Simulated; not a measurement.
**Migration barriers: interstitial H in fcc Pt, neutral cell**

Defect: interstitial H in fcc Pt, neutral cell. Calculation: PBE, PAW (plane waves to 420 eV).

Settings: 32 host sites, the relaxed PBE lattice, a 3×3×3 k-point mesh shifted by half a step, smearing 0.10 eV, spin-restricted, no image-charge correction. No zero-point or tunnelling terms. Spin-orbit coupling is left out. Sites that were not tried may lie lower.

Barriers: single points on a 5×5×5 k-point mesh shifted by half a step at the bands' geometries.

| Route | Start site over the lowest site run (eV) | Hop (Å) | Forward barrier (eV) | Backward barrier (eV) | Neighbours at the start | Neighbours at the saddle | Saddle order | Forward, on the band's own sampling (eV) |
|---|---|---|---|---|---|---|---|---|
| H moves alone to another site | 0.00 | 1.22 | 0.09 | 0.06 | 4 Pt at 1.81 Å | 3 Pt at 1.74 Å | not checked, on a symmetry element | 0.09 |

Paths come from nudged elastic bands with a climbing image.  A band can be held on a symmetry element, so unchecked saddle points there may be too high. A further band (H moves alone to another site, 1.62 Å) gave 0.089 eV forward on its own sampling, 0.089 eV above the lowest site run, but a shoulder points to a second hump between its images, so it is not taken as a result. A further band (H moves alone to another site, 1.98 Å) gave 0.089 eV forward on its own sampling, 0.089 eV above the lowest site run, but a shoulder points to a second hump between its images, so it is not taken as a result.

The whole set of runs took about 18 core-hours (a rough figure).
